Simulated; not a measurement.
The reference is V₃Si in the A15 (Cr3Si type) structure (space group Pm-3n, No. 223; a = 4.701 Å). Axes: x, y, z lie along the cube axes.

Calculations: PBE, scalar-relativistic without spin-orbit coupling.

Strains are applied to the cell and any free atomic positions relax; under biaxial strain the out-of-plane vector relaxes too.

One change was made to it. Results:

The pressure (mean of the normal stresses, compression positive) goes from zero to -2.3 GPa; the energy rises by 2.1 meV/atom; the band gap is still zero.

Task: Which of these changes matches the shifts?
A) biaxial strain −1.25 %, plane normal [110], relaxed out of plane
B) strain tensor (xx, yy, zz, yz, xz, xy) = (+1.62, −0.72, +0.35, +0.04, +0.12, +0.09) %
C) isotropic strain +4.11 %

Result: B, strain tensor (xx, yy, zz, yz, xz, xy) = (+1.62, −0.72, +0.35, +0.04, +0.12, +0.09) %. For comparison, the energy relative to the base in the other runs: isotropic strain +4.11 % gives +105 meV/atom; biaxial strain −1.25 %, plane normal [110], relaxed out of plane gives +3.6 meV/atom.

Without a gap, meshes like the base's 10×10×10 leave anisotropic stresses uncertain by several tenths of a GPa, and small strain energies with them. Whether these cells are dynamically stable was not tested. Seeded moments were not kept for the base. The final runs are not spin-polarised.
